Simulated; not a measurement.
Band-edge transport in semiconductors and insulators: AlAs (F-43m) under several functionals (unnamed code with spin-orbit coupling). The PBE cell:

```
CELL_PARAMETERS angstrom
      0.00000     2.86403     2.86403
      2.86403     0.00000     2.86403
      2.86403     2.86403     0.00000
ATOMIC_POSITIONS crystal
  Al 0.00000 0.00000 0.00000
  As 0.75000 0.75000 0.75000
```

| Functional | cell relaxed with | volume (Å³/atom) | band gap | electron conductivity mass | hole conductivity mass | Seebeck coefficient, n-type 1e19 cm⁻³ |
|---|---|---|---|---|---|---|
| PBE | PBE | 23.49 | 1.41 eV | 0.34 mₑ | 0.61 mₑ | -269 μV/K |
| PBEsol | PBEsol | 22.84 | 1.25 eV | 0.33 mₑ | 0.59 mₑ | -263 μV/K |
| r2SCAN | r2SCAN | 22.86 | (withheld) | (withheld) | (withheld) | (withheld) |

### Question
Given the cheaper levels, estimate the r2SCAN row.

### Answer

- r2SCAN, band gap: 1.72 eV
- r2SCAN, electron conductivity mass: 0.33 mₑ
- r2SCAN, hole conductivity mass: 0.59 mₑ
- r2SCAN, Seebeck coefficient, n-type 1e19 cm⁻³: -264 μV/K

For the band gap, PBE gives 1.41 eV and r2SCAN 1.72 eV: PBE lies 18 % below.

The PBE and r2SCAN rows stand on cells whose volumes differ by 2.8 %, so the difference holds the effect of the cell as well as that of the functional.

Masses are for dilute carriers at 300 K, harmonic means over directions unless an axis is named. Seebeck coefficients are for the stated density at 300 K, with one relaxation time for all states and whether or not that doping can be reached.
